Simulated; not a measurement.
```xyz
8
Lattice="4.4279 0.0000 0.0000 0.0000 6.2572 0.0000 0.0000 0.0000 9.3737" Properties=species:S:1:pos:R:3 pbc="T T T"
Sn     0.0000    -0.2447    -0.0408
Sn     2.2139     1.4698     0.0131
Sn     2.2139     2.8839     2.4960
Sn     0.0000     4.5984     2.4421
Hg     0.0000     0.1495     4.4873
Se     2.2139     1.7541     4.8833
Hg     2.2139     3.2781     7.3416
Se     0.0000     4.8827     6.9455
```

Calculation: PBE (plane waves to 420 eV, PAW). No spin–orbit coupling; with elements this heavy it can move edges by tenths of an eV. Its k-point mesh 7×5×4, Fermi–Dirac width 0.01 eV.

Task: This cell holds two materials in layers. Name them, and give its gap.

Result: A (110) superlattice of 2 layers of Sn and 2 of HgSe (both in the zinc blende type), in-plane lattice that of HgSe; the cell holds Sn4Hg2Se2.
strain of bulk Sn held on this lattice, in plane and along the normal: -5.95 and -6.02 %, then +5.49 %
PBE gap of the superlattice over the mesh and listed points off it: closed, bands overlapping by 0.3 eV
